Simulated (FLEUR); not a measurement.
Worked example: self-consistent single point of Na (P6_3/mmc, 4 atoms in the cell) in FLEUR.

Level of theory: PBE, all-electron FLAPW (FLEUR), scalar-relativistic valence.

The change in words: lattice scaled by 0.98. Reference geometry:
```
Na
1.0
    4.61321     0.00000     0.00000
   -2.30660     3.99516     0.00000
    0.00000     0.00000     8.66013
Na
4
Cartesian
  2.30661   1.33172   6.49510
  0.00000   2.66344   2.16503
  0.00000   0.00000   0.00000
  0.00000   0.00000   4.33007
```

Reference input (self-consistent single point, DFT, PBE, all-electron FLAPW (FLEUR), scalar-relativistic valence): Kmax = 3.8 1/bohr; GmaxXC = 11.4 1/bohr; xcFunctional = pbe; jspins = 1; l_soc = F; mode = hist; fermiSmearingEnergy = 0.00367493 Htr; mesh (inpgen div1-3) = 6 6 3; inpgen gamma flag = true; Gmax = 11.4 1/bohr; numbands = 0; maxIterBroyd = 99. This run's input differs from it in these lines:

```diff
@@ -3,5 +3,5 @@
 &input film=f /
-8.7177033976 0.0000000134 0.0000000000
--4.3588517104 7.5497525982 0.0000000000
-0.0000000000 0.0000000000 16.3652739037
+8.5433496713 0.0000000216 0.0000000000
+-4.2716748543 7.3987578380 0.0000000000
+0.0000000000 0.0000000000 16.0379676697
 1.0
@@ -45,5 +45,5 @@
          <bravaisMatrix>
-            <row-1>    8.7177033975999993     0.0000000134000000     0.0000000000000000</row-1>
-            <row-2>   -4.3588517103999997     7.5497525982000004     0.0000000000000000</row-2>
-            <row-3>    0.0000000000000000     0.0000000000000000    16.3652739037000003</row-3>
+            <row-1>    8.5433496712999997     0.0000000216000000     0.0000000000000000</row-1>
+            <row-2>   -4.2716748542999996     7.3987578379999999     0.0000000000000000</row-2>
+            <row-3>    0.0000000000000000     0.0000000000000000    16.0379676696999987</row-3>
          </bravaisMatrix>
```

Output, abridged:

```
 Iteration:     1   Distance:       0.71095107 me/bohr^3
 Iteration:     2   Distance:       0.67487636 me/bohr^3
 Iteration:     3   Distance:       0.27878442 me/bohr^3
 Iteration:     4   Distance:       0.12788744 me/bohr^3
 Iteration:     5   Distance:       0.02836652 me/bohr^3
   [... 3 lines left out ...]
 Iteration:     9   Distance:       0.00019169 me/bohr^3
 Iteration:    10   Distance:       0.00009268 me/bohr^3
 Iteration:    11   Distance:       0.00001403 me/bohr^3
 Iteration:    12   Distance:       0.00000432 me/bohr^3
 Run finished successfully
 Stop message:
   Structural relaxation: Done

[file out, last iteration]
             iter=     13
[...]
          total density-effective poten   -9.9041292471E+02
          total charge density-energy d   -5.7432307787E+01
 Updated energy parameters for spin:           1
[...]
 fermi energy and band-weighting factors:

[...]
FERMIE:
          first approx. to ef    (T=0)  :   0.014194 htr   (energy of the highest occ. eigenvalue)
          number of occ. states  (T=0)  :        253
          first approx. to seigv (T=0)  : -37.519485 htr
          sum of weights of occ. states :  18.027778
          sum of semicore charge        :   0.000000 e
FERHIS:  Fermi-Energy by histogram:
          bandgap                     :   0.000264 htr
   [... lines left out ...]
          charge neutrality (T=0)     :   0.055556    (zero if the highest occ. eigenvalue is "entirely" occupied)
     EF_NEWTON:  Adjust Fermi-Energy by Newton-Method.
 Direct bandgap for spin            1 :    5.9491260102770838E-003  Htr
 ---->    free energy=                      -649.7238442315 htr
   [... lines left out ...]
      extrapolation for T->0
 ---->    total electron energy=            -649.7228404596 htr
 ***** TOTAL FORCES ON ATOMS *****
 TOTAL FORCE FOR ATOM TYPE=  1  X= -4.272   Y=  2.466   Z= -4.009
                       FX_TOT= 0.000000 FY_TOT= 0.000000 FZ_TOT= 0.000000
 TOTAL FORCE FOR ATOM TYPE=  2  X=  0.000   Y=  0.000   Z=  0.000
                       FX_TOT= 0.000000 FY_TOT= 0.000000 FZ_TOT= 0.000000
 Structural relaxation: Done
```

The run converged in 12 iterations. FLEUR gives forces in its relaxation mode, with a further iteration, so its stop message speaks of a relaxation. Against the reference run the free energy rises by 4.2 meV/atom.

The starting cell comes from a database of computed structures (which also holds hypothetical and non-ambient phases and stackings), without a prior relaxation at this level. For this run, on top of that: lattice scaled by 0.98. Values depend on the basis (sphere radii, cutoffs, local orbitals), which need not be converged. The log's line on a gap gives a spacing of levels on this mesh, which the program prints for metals too.

Cost on one core of a shared machine: roughly 2 min.
